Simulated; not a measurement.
For cubic perovskite CsPbI3 (cubic high-temperature phase), PBE (plane waves, PAW) gives:

| Item | Value |
|---|---|
| equilibrium lattice constant a | 6.397 Å |
| bulk modulus B0 | 14.8 GPa |
| cohesive energy | 2.54 eV/atom |
| band gap at the measured cell | 1.33 eV |
| formation enthalpy | -1.018 eV/atom |

Q: What does r²SCAN (plane waves, PAW) give for the same quantities?

A: 
- lattice constant a: 6.339 Å (shrinks by 0.9 %)
- bulk modulus: 16.7 GPa (rises by 13 %)
- cohesive energy: 2.62 eV/atom (increases by 0.08 eV/atom)
- band gap at the measured cell: 1.63 eV (rises by 0.30 eV)
- formation enthalpy: -1.168 eV/atom (moves by -0.150 eV/atom)

Changes are worked out from the printed values.

Unless a cell is named, each level is at its own relaxed cell (PBE 52.36, r²SCAN 50.93 Å³/atom).

Levels without +SOC leave out spin–orbit coupling, which shifts energies and cells of such heavy elements.

Levels without +SOC have no spin–orbit coupling; where heavier elements are present it shifts gaps, mostly down, and can invert bands. Density-functional gaps are differences of (generalised) Kohn–Sham levels.

Caveats: an element that serves as reference has a cell well above its measured volume (PBE); the relaxation could not lower the start's symmetry, so the cell can be a saddle point above a distorted one (PBE, r²SCAN). The program's density-functional and Hartree–Fock values are scalar-relativistic unless marked +SOC, with PAW data made under PBE.
